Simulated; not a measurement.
O vacancy (broken-bond start) in rutile SnO2 (start: the O site; a neighbour pushed 0.95 Å away from the vacancy; 72-site cell, 2×2×2 shifted sampling), charge +2. Calculation: PBE, PAW (plane waves to 420 eV).

```yaml
total_energy_of_the_defect_cell: -171266.9734 eV
total_energy_of_the_perfect_cell: -171815.6477 eV
"μ(O) in O2 molecule in a box, atoms added −1": -564.9684 eV
"Δμ(O), O-rich": 0.000 eV
valence-band maximum on the cell's zero: 8.740 eV
image_correction_with_alignment: 0.374 eV
fermi_level_above_the_maximum: 0.40 eV
```

Q: Work out the formation energy.

A: E_f = E(defect) − E(perfect) − Σ n μ + q (E_VBM + E_F) + E_corr = 548.674 − (564.968) + (18.281) + (0.374) = 2.36 eV.
